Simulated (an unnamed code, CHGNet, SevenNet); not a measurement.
# Sr2Sb (I4/mmm, No. 139): properties by level of theory

```csv
level (code),lattice parameter a (Å),c axis length (Å),formation enthalpy (eV/atom)
CHGNet 0.3.0,5.059,17.802,-1.022
SevenNet-l3i5,[?],17.925,-0.852
LDA (unnamed code),4.878,[?],[?]
PBE (unnamed code),5.056,[?],-0.866
r²SCAN (unnamed code),5.043,17.810,-1.054
```

### Question
Fill in the missing entries.

### Answer

- SevenNet-l3i5, lattice parameter a (Å): 5.069
- LDA (unnamed code), c axis length (Å): 17.417
- LDA (unnamed code), formation enthalpy (eV/atom): -0.933
- PBE (unnamed code), c axis length (Å): 17.836

Caveats: the energies of CHGNet 0.3.0 can hold anion corrections fitted to measured formation enthalpies (CHGNet 0.3.0). The unnamed code's density-functional and Hartree–Fock values are scalar-relativistic unless marked +SOC, with PAW data made under PBE.

Computed values are for the static lattice.
